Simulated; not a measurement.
Take Cd in the hcp (Mg type) structure (space group P6_3/mmc, No. 194; a = 3.0161 Å, c = 5.8191 Å) as the base.

Levels (PAW): PBE (420 eV, no SOC); r2SCAN (500 eV, no spin-orbit coupling).

The geometry is relaxed with PBE.

- PBE pressure: 0.0 GPa

Q: What does r2SCAN give at this geometry for the pressure?

A: The pressure goes from zero to -2.3 GPa.

Single points use the geometry relaxed with PBE. Their cutoffs differ, which shifts pressures a little. Whether these cells are dynamically stable was not tested.
